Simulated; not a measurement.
The parent structure is TiPt3 in the Cu3Au type structure (space group Pm-3m, No. 221; a = 3.948 Å; relaxed with 0.1 eV smearing). Axes: x, y, z lie along the cube axes.

Calculations: PBE, no SOC.

It is then changed as follows: tensor shear ε_xy = +1.33 % (engineering shear γ = 0.0266); the atoms relax in the strained cell.

Predict the stress tensor and what it implies for the stiffness.

Stress of the strained cell less that of the base (GPa, compression positive):
```
    0.3    -3.6     0.0
   -3.6     0.3     0.0
    0.0     0.0    -0.1
```

Then −Δσ/γ with γ = 2ε = 0.0266 gives secant stiffness values (nonlinear terms included at this strain): C66 ≈ 135 GPa.

As a check, the harmonic strain energy −½ V₀ Δσ:ε is 4.6 meV/atom; the computed energy rise is 4.6 meV/atom.

Stability against distortions was not tested. The final runs are not spin-polarised.
